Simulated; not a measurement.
# A computed series for MoSe2: element substitutions

Base system: MoSe2 in the 2H-MoS2 type structure (space group P6_3/mmc, No. 194; a = 3.277 Å, c = 12.732 Å; layered, stacked along the Cartesian z axis).

Each row replaces one element on all its sites; cell and atoms are relaxed.

Method: PBE-D3(BJ) (plane waves to 420 eV, PAW, without spin-orbit coupling).

### Question
Only one of these has no band gap. Which?
(A) Mo → W
(B) Mo → Re
(C) Se → Te

### Answer
B, Mo → Re. Computed: Mo → Re: zero; Se → Te: 0.60 eV; Mo → W: 0.87 eV

With Te and W present, leaving out spin-orbit coupling can change the band edges. No phonon test of stability was made. As relaxed here, ReSe2 is a hypothetical phase, not in the database extracts checked. All final runs are without spin polarisation. ReSe2 has a high density of states at the Fermi level and may be magnetic at this level. The D3 term's C6 switches between coordination references near this geometry, which can add small steps to energies.

The program is an electronic-structure code.
